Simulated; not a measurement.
Band offset of MgTe/AgI (110) on AgI by the potential line-up, from a (110) superlattice of 7 layers of MgTe and 7 of AgI (both in the zinc blende type), in-plane lattice that of AgI; the cell holds Mg7Te7Ag7I7 (MgTe and AgI held in this type, which need not be the stable form). Offsets are the edge of AgI less that of MgTe.

Levels used, each named beside its values: PBE (plane waves to 420 eV, PAW); HSE06 (plane waves to 420 eV, PAW). Geometries and values that name no level are of the first. No spin–orbit coupling; with elements this heavy it can move edges by tenths of an eV. Its k-point mesh 5×4×1, Fermi–Dirac width 0.01 eV. HSE06 ran on meshes of its own (4×3×5, 4×3×4); its edges and gaps are taken over the mesh and over extra points off it, mostly where PBE has its edges.

```tsv
quantity (eV)	MgTe	AgI
valence edge over the bulk's mean potential (HSE06)	-0.940	-1.007
conduction edge over the same (HSE06)	2.002	1.499
```

In the superlattice the mean electrostatic potential energy in AgI lies -0.007 eV against that in MgTe (PBE).

Q: Work out the offsets and the type of alignment.

A: Valence: -1.007 − (-0.940) + (-0.007) = -0.07 eV. Conduction: 1.499 − (2.002) + (-0.007) = -0.51 eV. Without spin–orbit coupling the junction comes out type II (staggered), but the valence offset is so small that this coupling could turn it into type I.
